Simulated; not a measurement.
Base system: ZnS in the zinc blende structure (space group F-43m, No. 216; a = 5.443 Å). Axes: x, y, z lie along the cube axes.

Perturbation: the cell is stretched by 0.57 % along z with no lateral relaxation, atoms relaxed at fixed cell.

Levels (PAW): PBE (420 eV, no spin-orbit coupling); r2SCAN (500 eV, spin-orbit coupling left out).

The geometry is relaxed with PBE.

| Item | Result |
|---|---|
| PBE band gap | 1.98 eV |
| PBE electron mass | 0.17 mₑ (at Γ) |
| PBE width of the top valence band | 2.62 eV |

**Question.** How does going to r2SCAN change the band gap, electron mass and width of the top valence band?

**Answer.** The band gap goes up by 0.55 eV (1.98 eV → 2.53 eV); the electron mass changes from 0.17 mₑ (at Γ) to 0.19 mₑ (at Γ); the width of the top valence band goes up by 0.06 eV (2.62 eV → 2.68 eV).

Single points use the geometry relaxed with PBE. The cells carry an imposed strain or load. Masses are band curvatures over ±0.01 Å⁻¹ around the edge. Stability against distortions was not tested.
